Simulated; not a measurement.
**A computed series for Ga2Au: pressure series**

Consider Ga2Au (space group Pnma, No. 62; a = 7.017 Å, b = 3.662 Å, c = 8.182 Å; a cell from a computed database, its experimental status unchecked). This isn't the compound's ordinary phase, which is cubic with the fluorite structure.

Cell and atoms are relaxed at each pressure.

Method: plane-wave PAW DFT at the PBEsol level (unnamed code 420 eV), spin-orbit coupling left out.

```csv
pressure (GPa),volume per atom (Å³/atom)
-2,17.967
-1,17.731
0,17.519
0.7,17.382
1.5,17.229
3,16.967
5,?
7.5,16.314
10,16.013
```

Question: Fit the third-order Birch–Murnaghan form P(V) = (3B₀/2)[(V₀/V)^(7/3) − (V₀/V)^(5/3)]·[1 + (3/4)(B₀′ − 4)((V₀/V)^(2/3) − 1)] (squares taken in P) to the rows shown and predict the withheld row.

Answer: Least squares on the printed values gives V₀ = 17.519 Å³/atom, B₀ = 85.4 GPa, B₀′ = 5.9; this predicts 16.657 Å³/atom, and the run gives 16.654 Å³/atom, 0.003 lower.

Load acts through the strain it causes; cell and atoms are relaxed under it. No phonon test of stability was made. No other phases were tried under pressure.
